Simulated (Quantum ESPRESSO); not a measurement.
**Relaxation of cell and atoms of AlO2 (Pnma, 12 atoms in the cell) at several settings**

```
CELL_PARAMETERS angstrom
      7.06511     0.00000     0.00000
      0.00000     3.61873     0.00000
      0.00000     0.00000     5.09745
ATOMIC_POSITIONS crystal
  Al 0.24952 0.25000 0.64451
  Al 0.75048 0.75000 0.35549
  Al 0.25048 0.75000 0.14451
  Al 0.74952 0.25000 0.85549
  O  0.99975 0.75000 0.24844
  O  0.00025 0.25000 0.75156
  O  0.50025 0.25000 0.74844
  O  0.49975 0.75000 0.25156
  O  0.25023 0.75000 0.77645
  O  0.74977 0.25000 0.22355
  O  0.24977 0.25000 0.27645
  O  0.75023 0.75000 0.72355
```

Base: PBEsol without spin polarisation (no magnetic state was tried, though AlO2 has an odd number of electrons per formula unit), GBRV 1.5 ultrasoft (PBESOL) pseudopotentials run with Quantum ESPRESSO. Its settings: ecutwfc = 40 Ry; ecutrho = 200 Ry; occupations = smearing; smearing = methfessel-paxton; degauss = 0.0073499 Ry; potentials = {Al: al_pbesol_v1.uspp.F.UPF, O: o_pbesol_v1.2.uspp.F.UPF}; K_POINTS = automatic 3 6 4 0 0 0; conv_thr = 1e-10 Ry. Starting volume 10.86 Å³ per atom.

Each line gives the change from the base single point and the result:

- calculation: scf → vc-relax; tprnfor: true → default; tstress: true → default; vdw_corr: default → grimme-d3; dftd3_version: default → 4; dftd3_threebody: default → false [DFT, PBEsol-D3(BJ), plane waves, GBRV 1.5 ultrasoft (PBESOL) pseudopotentials]: pressure 0.01 GPa; final cell a = 6.7070 Å, b = 3.5316 Å, c = 4.9344 Å, α = β = γ = 90.00°; final volume per atom 9.74 Å³; relaxation steps 18.
- calculation: scf → vc-relax; tprnfor: true → default; tstress: true → default; ecutwfc: 40 Ry → 24 Ry; ecutrho: 200 Ry → 120 Ry: pressure -34.66 GPa; largest force (vector length) 0.047 eV/Å; final cell a = 6.459 Å, b = 3.446 Å, c = 4.702 Å, α = 90.00°, β = 90.00°, γ = 90.00°; final volume per atom 8.72 Å³; relaxation steps 14; free energy against the base single point 657.0 meV/atom. This cutoff is far too low: the cell was relaxed in a plane-wave basis fixed at the start, and the pressure and energy come from a last step with the basis rebuilt for the final cell. The small cell, the large leftover pressure and the energy difference (taken between two cutoffs) are thus artefacts of the basis, not properties of the compound.

The starting cell comes from a database of computed structures (which also holds hypothetical and non-ambient phases and stackings), without a prior relaxation at this level. Its lattice was rescaled by a random factor within 2.5 % of one. The run gives no clean gap (levels at the Fermi energy touch, overlap or are partly filled at this smearing), which alone does not show that the compound is a metal.
